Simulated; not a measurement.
Start from LiTaO3 (space group R3c, No. 161).

```
LiTaO3
1.0
    2.59590     1.49875     4.64067
   -2.59590     1.49875     4.64067
    0.00000    -2.99749     4.64067
Li Ta O
2 2 6
Direct
  0.70567   0.70567   0.70567
  0.20567   0.20567   0.20567
  0.98777   0.98777   0.98777
  0.48777   0.48777   0.48777
  0.62568   0.86923   0.26136
  0.86923   0.26136   0.62568
  0.26136   0.62568   0.86923
  0.76136   0.36923   0.12568
  0.36923   0.12568   0.76136
  0.12568   0.76136   0.36923
```

Cartesian axes are those of the cell as printed.

(Cell as relaxed with PBE.)

Levels (PAW): PBE (420 eV, spin-orbit coupling left out); r2SCAN (500 eV, no SOC).

Each level relaxes its own structure.

```csv
base,PBE,r2SCAN
volume per atom,10.83 Å³,10.51 Å³
lattice parameter a,5.192 Å,5.137 Å
```

Perturbation: tensile biaxial strain of 0.79 % in the plane normal to [001], as in epitaxy on a mismatched substrate; the out-of-plane cell vector and the atoms relax.

```tsv
quantity	PBE	r2SCAN
mean in-plane stress (compression positive)	-1.7 GPa	___
shortest interatomic distance	1.925 Å	___
```

**Question.** What does r2SCAN give?

**Answer.** 
- mean in-plane stress (compression positive), r2SCAN: -1.9 GPa
- shortest interatomic distance, r2SCAN: 1.913 Å

PBE's in-plane stress lies 0.15 GPa above r2SCAN's; PBE's shortest interatomic distance lies 0.0114 Å above r2SCAN's (0.6 %). Neither level is exact; r2SCAN is the comparison here, not a measurement.

No phonon test of stability was made.
